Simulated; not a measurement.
**How the smallest direct gap on the k points sampled of ZnCu2GeS4 (I-42m, No. 121, 8 atoms in the cell; start mp-6408) moves with the method**

No measured value is used here.

### Question
Put these levels in order of the smallest direct gap on the k points sampled that they give for ZnCu2GeS4 (I-42m, No. 121, 8 atoms in the cell; start mp-6408), smallest first: HSE06, PBE0, dielectric-dependent PBEsol hybrid.

### Answer
dielectric-dependent PBEsol hybrid (1.06 eV), HSE06 (1.60 eV), PBE0 (2.26 eV)

The dielectric-dependent hybrid ran with an exact-exchange fraction of 0.098, the inverse of a computed dielectric constant. That constant is probably too high, which makes the fraction and this gap too small, so take the 1.06 eV as rough.

Computed values are for a static lattice. Levels without +SOC have no spin–orbit coupling; where heavier elements are present it shifts gaps, mostly down, and can invert bands.  Values are at the PBEsol cell. The program's density-functional and Hartree–Fock values are scalar-relativistic unless marked +SOC, with PAW data made under PBE.

A start named mp-… is a Materials Project structure, which need not be a measured phase.
